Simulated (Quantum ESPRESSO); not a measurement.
Worked example: self-consistent single point of Hf (P-3m1, 2 atoms in the cell) in Quantum ESPRESSO.

Method: PBE, PseudoDojo standard norm-conserving (PBE) pseudopotentials (plane waves; Quantum ESPRESSO).

```
CELL_PARAMETERS angstrom
      1.60298    -2.77643     0.00000
      1.60298     2.77643     0.00000
      0.00000     0.00000     5.07525
ATOMIC_POSITIONS crystal
  Hf 0.33333 0.66667 0.25985
  Hf 0.66667 0.33333 0.75000
```

Reference input (self-consistent single point, DFT, PBE, plane waves, PseudoDojo standard norm-conserving (PBE) pseudopotentials): ecutwfc = 60 Ry; occupations = smearing; smearing = fermi-dirac; degauss = 0.0073499 Ry; potentials = {Hf: Hf.upf}; K_POINTS = automatic 8 8 5 0 0 0; conv_thr = 1e-10 Ry. This run's input differs from it in these lines:

```diff
@@ -15,4 +15,4 @@
   occupations = 'smearing'
-  smearing = 'fermi-dirac'
-  degauss = 0.0073499
+  smearing = 'marzari-vanderbilt'
+  degauss = 0.073499
 /
@@ -31,3 +31,3 @@
 K_POINTS automatic
-8 8 5  0 0 0
+13 13 8  0 0 0
```

The program printed (abridged):

```
     Self-consistent Calculation

     iteration #  1     ecut=    60.00 Ry     beta= 0.70

---- Real-time Memory Report at c_bands before calling an iterative solver
           136 MiB given to the printing process from OS
           105 MiB allocation reported by mallinfo(arena+hblkhd)
------------------

     Threshold (ethr) on eigenvalues was too large:
     Diagonalizing with lowered threshold

---- Real-time Memory Report at c_bands before calling an iterative solver
           138 MiB given to the printing process from OS
           106 MiB allocation reported by mallinfo(arena+hblkhd)
------------------

   [... lines left out ...]

---- Real-time Memory Report at c_bands before calling an iterative solver
           143 MiB given to the printing process from OS
           117 MiB allocation reported by mallinfo(arena+hblkhd)
------------------

     total energy              =    -225.65153929 Ry
     estimated scf accuracy    <          2.0E-09 Ry

     iteration # 11     ecut=    60.00 Ry     beta= 0.70

---- Real-time Memory Report at c_bands before calling an iterative solver
           143 MiB given to the printing process from OS
           117 MiB allocation reported by mallinfo(arena+hblkhd)
------------------
     End of self-consistent calculation

     the Fermi energy is    14.3719 ev

!    total energy              =    -225.65153929 Ry
     estimated scf accuracy    <          4.7E-11 Ry
     smearing contrib. (-TS)   =      -0.00249382 Ry
     internal energy E=F+TS    =    -225.64904547 Ry

     convergence has been achieved in  11 iterations

     Forces acting on atoms (cartesian axes, Ry/au):

     atom    1 type  1   force =     0.00000000    0.00000000   -0.00857288
     atom    2 type  1   force =     0.00000000    0.00000000    0.00857288

     Total force =     0.012124     Total SCF correction =     0.000027

          total   stress  (Ry/bohr**3)                   (kbar)     P=       -0.15
  -0.00002020   0.00000000   0.00000000           -2.97        0.00        0.00
   0.00000000  -0.00002020   0.00000000            0.00       -2.97        0.00
   0.00000000   0.00000000   0.00003744            0.00        0.00        5.51

   JOB DONE.
```

The run converged in 11 iterations. Against the reference run the free energy goes up by 34.8 meV/atom, the pressure goes from -0.06 to -0.01 GPa while the zz stress (positive for compression) goes from -0.04 to 0.55 GPa and the largest force goes from 0.174 to 0.220 eV/Å. The full log also holds: “c_bands:  1 eigenvalues not converged”.

The starting cell has typed, rounded lattice constants, without a prior relaxation at this level. Its lattice was rescaled by up to half a per cent. One atom was moved a little off its site on purpose. Spin-orbit coupling is off.

Cost on one core of a shared machine: roughly 2 min.
